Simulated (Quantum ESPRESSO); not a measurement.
# Worked example: self-consistent single point of LaBiS₂O (P4/nmm, 10 atoms in the cell) in Quantum ESPRESSO

Computed with LDA (PZ), PseudoDojo standard norm-conserving (PBE) pseudopotentials (plane waves; Quantum ESPRESSO).

This input was run:

```fortran
&control
 calculation = 'scf',
 outdir = './tmp/',
 pseudo_dir = './',
 tprnfor = .true.,
 tstress = .true.,
/
&system
 ibrav = 0,
 nat = 10,
 ntyp = 4,
 ecutwfc = 110,
 occupations = 'smearing',
 smearing = 'fermi-dirac',
 degauss = 0.0036749,
 input_dft = 'pz',
/
&electrons
 conv_thr = 1.0d-10,
 mixing_beta = 0.7,
/
ATOMIC_SPECIES
La   138.9055  La.upf
Bi   208.9804  Bi.upf
S     32.0600  S.upf
O     15.9990  O.upf
CELL_PARAMETERS bohr
   7.648855462     0.000000000     0.000000000
   0.000000000     7.648855462     0.000000000
   0.000000000     0.000000000    27.137941136
ATOMIC_POSITIONS alat
La    0.000000000    0.500000000    3.073113253
La    0.500000000    0.000000000    0.474860855
Bi    0.000000000    0.500000000    1.471025545
Bi    0.500000000    0.000000000    2.076948563
S     0.000000000    0.500000000    2.428198000
S     0.500000000    0.000000000    1.119776108
S     0.000000000    0.500000000    0.329642274
S     0.500000000    0.000000000    3.218331834
O     0.000000000    0.000000000    1.773987054
O     0.500000000    0.500000000    1.773987054
K_POINTS automatic
4 4 1  1 1 1
```

Log, with long lists cut:

```
     Message from routine setup:
     using ibrav=0 with symmetry is DISCOURAGED, use correct ibrav instead
     G-vector sticks info
     --------------------
     sticks:   dense  smooth     PW     G-vecs:    dense   smooth      PW
     Sum        2053    2053    553               247577   247577   35087

     bravais-lattice index     =            0
     lattice parameter (alat)  =       7.6489  a.u.
     unit-cell volume          =    1587.7050 (a.u.)^3
     number of atoms/cell      =           10
     number of atomic types    =            4
     number of electrons       =        88.00
     number of Kohn-Sham states=           53
     kinetic-energy cutoff     =     110.0000  Ry
     charge density cutoff     =     440.0000  Ry
     scf convergence threshold =      1.0E-10
     mixing beta               =       0.7000
     number of iterations used =            8  plain     mixing
     Exchange-correlation= PZ
                           (   1   1   0   0   0   0   0)

     crystal axes: (cart. coord. in units of alat)
               a(1) = (   1.000000   0.000000   0.000000 )
               a(2) = (   0.000000   1.000000   0.000000 )
               a(3) = (   0.000000   0.000000   3.547974 )

     reciprocal axes: (cart. coord. in units 2 pi/alat)
               b(1) = (  1.000000  0.000000  0.000000 )
               b(2) = (  0.000000  1.000000  0.000000 )
               b(3) = (  0.000000  0.000000  0.281851 )

     ./La.upf
     Pseudo is Norm-conserving + core correction, Zval = 11.0
     Using radial grid of 1812 points,  8 beta functions with:

     ./Bi.upf
     Pseudo is Norm-conserving + core correction, Zval = 15.0
     Using radial grid of 1484 points,  8 beta functions with:

     ./S.upf
     Pseudo is Norm-conserving + core correction, Zval =  6.0
     Using radial grid of 1148 points,  6 beta functions with:

     ./O.upf
     Pseudo is Norm-conserving + core correction, Zval =  6.0
     Using radial grid of  936 points,  5 beta functions with:

     atomic species   valence    mass     pseudopotential
     La               11.00   138.90550     La( 1.00)
     Bi               15.00   208.98040     Bi( 1.00)
     S                 6.00    32.06000     S ( 1.00)
     O                 6.00    15.99900     O ( 1.00)

     16 Sym. Ops., with inversion, found ( 8 have fractional translation)

   Cartesian axes

     site n.     atom                  positions (alat units)
         1        La     tau(   1) = (   0.0000000   0.5000000   3.0731133  )
         2        La     tau(   2) = (   0.5000000   0.0000000   0.4748609  )
         3        Bi     tau(   3) = (   0.0000000   0.5000000   1.4710255  )
         4        Bi     tau(   4) = (   0.5000000   0.0000000   2.0769486  )
         5        S      tau(   5) = (   0.0000000   0.5000000   2.4281980  )
         6        S      tau(   6) = (   0.5000000   0.0000000   1.1197761  )
         7        S      tau(   7) = (   0.0000000   0.5000000   0.3296423  )
         8        S      tau(   8) = (   0.5000000   0.0000000   3.2183318  )
         9        O      tau(   9) = (   0.0000000   0.0000000   1.7739871  )
        10        O      tau(  10) = (   0.5000000   0.5000000   1.7739871  )

     number of k points=     3  Fermi-Dirac smearing, width (Ry)=  0.0037
                       cart. coord. in units 2pi/alat
        k(    1) = (   0.1250000   0.1250000  -0.1409255), wk =   0.5000000
        k(    2) = (   0.1250000   0.3750000  -0.1409255), wk =   1.0000000
        k(    3) = (   0.3750000   0.3750000  -0.1409255), wk =   0.5000000

     Dense  grid:   247577 G-vectors     FFT dimensions: (  54,  54, 192)

     Initial potential from superposition of free atoms

     starting charge      87.9804, renormalised to      88.0000

     Self-consistent Calculation

     iteration #  1     ecut=   110.00 Ry     beta= 0.70
     Davidson diagonalization with overlap
     ethr =  1.00E-02,  avg # of iterations =  3.0

     total energy              =    -620.08094123 Ry
     estimated scf accuracy    <       1.37490821 Ry

     iteration #  2     ecut=   110.00 Ry     beta= 0.70
     Davidson diagonalization with overlap
     ethr =  1.56E-03,  avg # of iterations = 10.0

     total energy              =    -618.18922472 Ry
     estimated scf accuracy    <      16.96895012 Ry

     iteration #  3     ecut=   110.00 Ry     beta= 0.70
     Davidson diagonalization with overlap
     ethr =  1.56E-03,  avg # of iterations =  6.3

     total energy              =    -617.86736988 Ry
     estimated scf accuracy    <      40.54576224 Ry

   [... 12 blocks of this kind left out ...]

     iteration # 16     ecut=   110.00 Ry     beta= 0.70
     Davidson diagonalization with overlap
     ethr =  5.80E-12,  avg # of iterations =  9.0

     total energy              =    -620.86054244 Ry
     estimated scf accuracy    <          2.1E-10 Ry

     iteration # 17     ecut=   110.00 Ry     beta= 0.70
     Davidson diagonalization with overlap
     ethr =  2.37E-13,  avg # of iterations = 12.3

     End of self-consistent calculation

          k = 0.1250 0.1250-0.1409 ( 30944 PWs)   bands (ev):

   -23.8421 -23.8348 -14.2137 -14.0835 -14.0750 -14.0733 -14.0667 -14.0486
   -14.0273 -14.0180 -14.0015 -13.9777 -10.2915  -8.4000  -8.0327  -7.8218
    -7.7690  -7.7143  -7.6720  -7.6428  -3.9313  -3.7469  -3.2970  -2.8231
    -1.3026   0.0359   3.0802   3.4786   4.7860   5.0828   5.2069   5.4812
     5.4878   5.6194   6.0630   6.1992   6.2420   6.2592   6.7995   7.1293
     7.1862   7.1923   7.4373   7.5021   8.6107   8.9527  10.1313  10.3975
    10.4262  10.7011  10.7331  10.7602  10.8183

          k = 0.1250 0.3750-0.1409 ( 30946 PWs)   bands (ev):

   -23.8161 -23.8131 -14.2016 -14.1452 -14.0705 -14.0639 -14.0562 -14.0443
   -14.0271 -14.0046 -13.9935 -13.9862  -9.6652  -8.8518  -8.2723  -8.2467
    -7.8475  -7.8073  -7.6109  -7.5978  -3.4126  -3.3292  -2.6880  -2.5119
    -1.8744  -1.2393   3.2812   3.9995   4.3395   4.3743   4.3946   4.9998
     5.0483   5.0965   5.4845   5.5540   5.6612   6.0046   6.9001   7.0822
     7.2234   7.2694   7.6156   7.6462  10.1385  10.2576  10.3039  10.5657
    10.7282  10.7675  10.8139  10.9170  10.9260

          k = 0.3750 0.3750-0.1409 ( 30938 PWs)   bands (ev):

   -23.7931 -23.7918 -14.2226 -14.2024 -14.0592 -14.0521 -14.0306 -14.0180
   -14.0084 -14.0027 -13.9988 -13.9899  -9.2604  -8.8982  -8.0770  -8.0257
    -7.9703  -7.9280  -7.8006  -7.7872  -3.8239  -3.8039  -2.4188  -2.4119
    -2.2706  -1.8702   3.1342   3.7255   4.2522   4.5177   5.1027   5.3116
     5.3294   5.4545   5.7629   5.8639   6.1185   6.3149   6.4911   6.5523
     6.5889   6.8063   7.2110   7.4105  10.0393  10.0438  10.1499  10.4623
    10.6568  10.7040  10.7341  10.7642  10.7971

     the Fermi energy is     8.1572 ev

!    total energy              =    -620.86054244 Ry
     estimated scf accuracy    <          9.9E-11 Ry
     smearing contrib. (-TS)   =      -0.00000458 Ry
     internal energy E=F+TS    =    -620.86053786 Ry

     The total energy is F=E-TS. E is the sum of the following terms:
     one-electron contribution =    -351.92684921 Ry
     hartree contribution      =     222.45808403 Ry
     xc contribution           =    -159.04809749 Ry
     ewald contribution        =    -332.34367520 Ry

     convergence has been achieved in  17 iterations

     Forces acting on atoms (cartesian axes, Ry/au):

     atom    1 type  1   force =     0.00000000    0.00000000    0.00953542
     atom    2 type  1   force =     0.00000000    0.00000000   -0.00953542
     atom    3 type  2   force =     0.00000000    0.00000000    0.01921441
     atom    4 type  2   force =     0.00000000    0.00000000   -0.01921441
     atom    5 type  3   force =     0.00000000    0.00000000   -0.00190120
     atom    6 type  3   force =     0.00000000    0.00000000    0.00190120
     atom    7 type  3   force =     0.00000000    0.00000000   -0.00320691
     atom    8 type  3   force =     0.00000000    0.00000000    0.00320691
     atom    9 type  4   force =     0.00000000    0.00000000    0.00000000
     atom   10 type  4   force =     0.00000000    0.00000000    0.00000000

     Total force =     0.030790     Total SCF correction =     0.000061

          total   stress  (Ry/bohr**3)                   (kbar)     P=      -46.62
  -0.00034809   0.00000000   0.00000000          -51.21        0.00        0.00
   0.00000000  -0.00034809   0.00000000            0.00      -51.21        0.00
   0.00000000   0.00000000  -0.00025449            0.00        0.00      -37.44

   JOB DONE.
```

The run converged in 17 iterations.

The starting cell comes from a database of computed structures (which also holds hypothetical and non-ambient phases and stackings), without a prior relaxation at this level. It is a hypothetical variant of the known layered LaOBiS₂ with La and Bi swapped: here Bi sits next to the O layer and La among the S atoms, whereas the known compound has La–O and Bi–S layers. With a pressure of about -5 GPa the cell is away from its equilibrium volume at this level.

Cost on one core of a shared machine: roughly 6 min.
